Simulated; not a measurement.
GaAs under load (space group R3m), r2SCAN with spin-orbit coupling, rigid bands. Condition of this run: uniaxial stress along [111] of -6 GPa (compression positive) (the target of the relaxation). Band gap 0.38 eV, N_c = 1.93e17 cm⁻³ and N_v = 3.39e18 cm⁻³ at 300 K, direction-averaged conductivity masses of 0.0437 mₑ (electrons) and 0.234 mₑ (holes). Take k_BT = 0.02585 eV.

Q: Find the intrinsic carrier density and the intrinsic Fermi level.

A: n_i = √(N_c N_v) exp(−E_g/2k_BT) = 8.09e17 × exp(−7.35) = 5.2e14 cm⁻³. The level lies (k_BT/2) ln(N_v/N_c) = 37 meV from mid-gap (positive towards the conduction band). Each 0.1 eV added to the gap lowers n_i by a factor of 6.9.

Q: What thermal injection velocity √(2k_BT/πm) do the direction-averaged masses give for a ballistic channel?

A: 2.57e7 cm/s for electrons and 1.11e7 cm/s for holes, a ratio of √(m_h/m_e) = 2.31, for dilute carriers. Under this load the holes are much heavier along [111] than across it, so their true limit depends on the channel's direction.

Rigid bands with the computed gap; masses take one relaxation time for all states. Geometry: cell and atoms relaxed with PBEsol.
